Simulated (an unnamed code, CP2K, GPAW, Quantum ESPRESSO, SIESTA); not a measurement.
# Te₂Ru (Pnnm, 6 atoms in the cell) computed with different codes at matched settings

Self-consistent single point.

```yaml
crystal:
  lattice:
    - [5.27597, 0.00000, 0.00000]
    - [0.00000, 6.37117, 0.00000]
    - [0.00000, 0.00000, 3.99973]
  atoms:
    - { symbol: Te, position: [0.21981, 0.36691, 0.00000] }
    - { symbol: Te, position: [0.78019, 0.63309, 0.00000] }
    - { symbol: Te, position: [0.71981, 0.13309, 0.50000] }
    - { symbol: Te, position: [0.28019, 0.86691, 0.50000] }
    - { symbol: Ru, position: [0.00000, 0.00000, 0.00000] }
    - { symbol: Ru, position: [0.50000, 0.50000, 0.50000] }
```

Shared settings, as the unnamed code writes them: kpoints.mp_grid.grid = 3 3 4; scf.occupations.method = fermi_dirac; scf.occupations.width = 0.01 eV. Potentials and cutoffs stand in the table.

```tsv
code	model	pressure (GPa)	largest force (eV/Å)	gap on the mesh (eV)	cutoff
GPAW	LDA (Perdew-Wang 92), GPAW PAW datasets LDA (gpaw-data 1.0.1)	-3.05	0.171	0.431	600 eV
Quantum ESPRESSO	LDA (PZ), GBRV 1.5 ultrasoft (LDA) pseudopotentials	-0.09	0.115	0.512	40 Ry
CP2K	LDA (Pade form), GPW, TZVP-MOLOPT-SR-GTH basis, GTH-PADE potentials (GTH_POTENTIALS)	1.58	0.116	0.566	grid 500 Ry
SIESTA	LDA PW92, numerical atomic orbitals DZP, PseudoDojo LDA standard norm-conserving potentials (rewritten from UPF to PSML)	2.14	0.306	0.426	grid 400 Ry
unnamed code	LDA (PW92), PAW files made with PBE	-1.86	0.156	0.428	default
```

Gaps are read on the mesh.

On the unnamed code's run: spin-orbit coupling is off.

The spread over the programs that give each value: pressure within 5.19 GPa; largest force within 0.191 eV/Å; gap on the mesh within 0.140 eV.

CP2K and SIESTA use small atom-centred bases, whose incompleteness enters pressures, forces and empty levels differently from a plane-wave cutoff. The unnamed code's pressure is given at a fixed set of plane waves, as the other plane-wave codes print theirs; with its correction for the finite basis it is -1.76 GPa. The same LDA comes in different parametrisations, which differ slightly. In the gap, CP2K (by 0.135) lies more than 0.12 eV from the median of the plane-wave programs. In the force vectors, SIESTA (by 0.176) lies more than 0.08 eV/Å from the median of the plane-wave programs.

The starting cell comes from a database of computed structures (which also holds hypothetical and non-ambient phases and stackings), without a prior relaxation at this level. Its lattice was rescaled by a random factor within 2.5 % of one.

Keys are those of the unnamed code.
